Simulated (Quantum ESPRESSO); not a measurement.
```
CELL_PARAMETERS angstrom
      2.59108     1.49596     3.78806
     -2.59108     1.49596     3.78806
      0.00000    -2.99193     3.78806
ATOMIC_POSITIONS crystal
  Lu 0.37555 0.37555 0.37555
  Lu 0.62885 0.62885 0.62885
  Al 0.00000 0.00000 0.00000
  Co 0.50000 0.00000 0.00000
  Co 0.00000 0.50000 0.00000
  Co 0.00000 0.00000 0.50000
```

Method of the run: LDA (PZ), PSlibrary ultrasoft (LDA) pseudopotentials (plane waves; Quantum ESPRESSO).

The set-up and first iterations of a Quantum ESPRESSO log for Lu2AlCo3 (R3m, 6 atoms in the cell):

```
     Message from routine iosys:
     BEWARE:  force calculation with tetrahedra (not recommanded)
     Message from routine iosys:
     BEWARE: stress calculation with tetrahedra (not recommanded)
     file Lu.pz-spdn-rrkjus_psl.1.0.0.UPF: wavefunction(s)  5P renormalized
     file Co.pz-n-rrkjus_psl.1.0.0.UPF: wavefunction(s)  3D renormalized
     Message from routine setup:
     using ibrav=0 with symmetry is DISCOURAGED, use correct ibrav instead
     [opt_tetra]  Optimized tetrahedron method is used.
     G-vector sticks info
     --------------------
     sticks:   dense  smooth     PW     G-vecs:    dense   smooth      PW
     Sum        2647    1327    387                92735    32799    5209

     bravais-lattice index     =            0
     lattice parameter (alat)  =       9.1219  a.u.
     unit-cell volume          =     594.5206 (a.u.)^3
     number of atoms/cell      =            6
     number of atomic types    =            3
   [... lines left out ...]
     Lu               11.00   174.96680     Lu( 1.00)
     Al                3.00    26.98150     Al( 1.00)
     Co                9.00    58.93320     Co( 1.00)

      6 Sym. Ops. (no inversion) found

   Cartesian axes

     site n.     atom                  positions (alat units)
         1        Lu     tau(   1) = (   0.0000000  -0.0000000   0.8841415  )
         2        Lu     tau(   2) = (   0.0000000  -0.0000000   1.4804561  )
         3        Al     tau(   3) = (   0.0000000   0.0000000   0.0000000  )
         4        Co     tau(   4) = (   0.2683887   0.1549543   0.3923731  )
         5        Co     tau(   5) = (  -0.2683887   0.1549543   0.3923731  )
         6        Co     tau(   6) = (   0.0000000  -0.3099086   0.3923731  )

     number of k points=    19 (tetrahedron method)
                       cart. coord. in units 2pi/alat
        k(    1) = (   0.0000000   0.0000000   0.0000000), wk =   0.0160000
        k(    2) = (   0.0000000  -0.2151172   0.0849531), wk =   0.0960000
        k(    3) = (   0.0000000  -0.4302344   0.1699063), wk =   0.0960000
   [... 16 lines left out ...]

     Dense  grid:    92735 G-vectors     FFT dimensions: (  64,  64,  64)

     Smooth grid:    32799 G-vectors     FFT dimensions: (  45,  45,  45)

     Initial potential from superposition of free atoms

     starting charge      51.9692, renormalised to      52.0000
     Self-consistent Calculation

     iteration #  1     ecut=    55.00 Ry     beta= 0.40

     total energy              =    -481.81685124 Ry
     estimated scf accuracy    <       1.83123884 Ry

     iteration #  2     ecut=    55.00 Ry     beta= 0.40

     total energy              =    -480.99075789 Ry
     estimated scf accuracy    <      28.01977678 Ry

     iteration #  3     ecut=    55.00 Ry     beta= 0.40

     total energy              =    -482.72580145 Ry
     estimated scf accuracy    <       0.15201210 Ry
```

Will this run converge, and how will it end?

The run ended unconverged after 100 iterations. It gives no final result for the task that was set. Warnings to mind: c_bands:  1 eigenvalues not converged. The log goes on:

```
   [... 95 blocks of this kind left out ...]

     iteration # 99     ecut=    55.00 Ry     beta= 0.40

     total energy              =    -482.77308232 Ry
     estimated scf accuracy    <       0.00000507 Ry

     iteration #100     ecut=    55.00 Ry     beta= 0.40

     total energy              =    -482.77308233 Ry
     estimated scf accuracy    <       0.00000001 Ry
     End of self-consistent calculation

     convergence NOT achieved after 100 iterations: stopping

   JOB DONE.
```

The starting cell comes from a database of computed structures (which also holds hypothetical and non-ambient phases and stackings), without a prior relaxation at this level. Its lattice was rescaled by up to half a per cent. One atom was moved a little off its site on purpose. Spin-orbit coupling is off.

The run was DFT, LDA (PZ), plane waves, PSlibrary ultrasoft (LDA) pseudopotentials. Main settings of its input:

```
key                          value
-----------  ---------------------
ecutwfc                      55 Ry
ecutrho                     440 Ry
occupations         tetrahedra_opt
K_POINTS     automatic 5 5 5 0 0 0
conv_thr                  1e-09 Ry
mixing_beta                    0.4
```
